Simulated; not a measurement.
Levels about the gap of amorphous Si30N40W (71 atoms in a cell of 806 Å³, 3.27 g/cm³; zone centre alone, so wide bands show as single levels with stretches between that a denser mesh fills), at the geometry that PBE relaxed, where it gives 2.9 GPa on a denser mesh. The participation number counts the atoms over which a state spreads; weights are charges in smoothed Voronoi cells. The levels come from a single point, so bond lengths are those of that geometry. Method of the levels: PBE, scalar-relativistic without spin-orbit coupling. Sampling: the zone centre alone; Fermi-Dirac width 0.02 eV; no spin polarisation. The usual formal charges leave 6 electrons over, so the level spacing at the Fermi energy parts defect or band states and needn't be the band gap. At PBE the levels at the empty edge of the gap are localised (band-tail or defect states), and the first widely spread empty level lies 2.45 eV above the highest filled one at the zone centre.

Preparation: random packing, a CHGNet melt and quench, and a DFT relaxation. N atoms were pushed apart under 1.9 Å during the dynamics, to hinder bonds among them. The hot cell started wider than the set density and was brought back towards it in steps. It is the lowest in DFT energy of 2 quenches. It is a model cell: composition and starting density were chosen by hand, and all elements were melted together. No dispersion term was used. Its density started from a set value of 3.27 and ended at 3.27 g/cm³. Cooling (nominally 300 K/ps over its main leg) ran many orders faster than in experiment, which tends to leave more defects and strain. One small periodic cell is one sample of the glass; other quenches scatter about these values. The volume was held where the preparation left it, at a PBE pressure of 2.9 GPa. Stress components on the final sampling reach 4.6 GPa. On a 2×2×2 Γ-centred mesh force components of up to 0.18 eV/Å stay, since the relaxation ran on the zone centre alone. Cycles of charging lowered its energy after that relaxation.

```json
[
 {"E - E(highest filled), eV": "-1.27", "filling": "filled", "participation number": "17.7", "largest on": "N, 3 neighbours", "weight N": "0.88", "weight Si": "0.12", "weight W": "0.00"},
 {"E - E(highest filled), eV": "-1.08", "filling": "filled", "participation number": "18.8", "largest on": "N, 3 neighbours", "weight N": "0.90", "weight Si": "0.10", "weight W": "0.00"},
 {"E - E(highest filled), eV": "-1.06", "filling": "filled", "participation number": "16.5", "largest on": "N, 3 neighbours", "weight N": "0.89", "weight Si": "0.09", "weight W": "0.02"},
 {"E - E(highest filled), eV": "-0.98", "filling": "filled", "participation number": "14.7", "largest on": "N, 3 neighbours", "weight N": "0.88", "weight Si": "0.11", "weight W": "0.01"},
 {"E - E(highest filled), eV": "-0.62", "filling": "filled", "participation number": "4.4", "largest on": "Si, 2 neighbours", "weight N": "0.45", "weight Si": "0.54", "weight W": "0.01"},
 {"E - E(highest filled), eV": "-0.05", "filling": "filled", "participation number": "10.2", "largest on": "Si, 4 neighbours", "weight N": "0.53", "weight Si": "0.44", "weight W": "0.03"},
 {"E - E(highest filled), eV": "0.00", "filling": "filled", "participation number": "8.3", "largest on": "W, 6 neighbours", "weight N": "0.44", "weight Si": "0.26", "weight W": "0.30"},
 {"E - E(highest filled), eV": "1.05", "filling": "empty", "participation number": "5.0", "largest on": "W, 6 neighbours", "weight N": "0.41", "weight Si": "0.17", "weight W": "0.42"},
 {"E - E(highest filled), eV": "1.68", "filling": "empty", "participation number": "6.3", "largest on": "W, 6 neighbours", "weight N": "0.40", "weight Si": "0.23", "weight W": "0.37"},
 {"E - E(highest filled), eV": "2.05", "filling": "empty", "participation number": "3.9", "largest on": "W, 6 neighbours", "weight N": "0.41", "weight Si": "0.12", "weight W": "0.47"},
 {"E - E(highest filled), eV": "2.45", "filling": "empty", "participation number": "37.4", "largest on": "W, 6 neighbours", "weight N": "0.47", "weight Si": "0.45", "weight W": "0.08"},
 {"E - E(highest filled), eV": "2.62", "filling": "empty", "participation number": "29.6", "largest on": "Si, 4 neighbours", "weight N": "0.43", "weight Si": "0.54", "weight W": "0.03"},
 {"E - E(highest filled), eV": "2.87", "filling": "empty", "participation number": "26.4", "largest on": "Si, 2 neighbours", "weight N": "0.43", "weight Si": "0.53", "weight W": "0.04"},
 {"E - E(highest filled), eV": "3.00", "filling": "empty", "participation number": "9.4", "largest on": "Si, 2 neighbours", "weight N": "0.40", "weight Si": "0.59", "weight W": "0.01"}
]
```

Most localised among these is the empty level at +2.05 eV, on a W atom, which has 6 neighbours (N 1.89 Å, N 2.00 Å, N 2.05 Å, N 2.08 Å, N 2.40 Å, Si 2.47 Å).
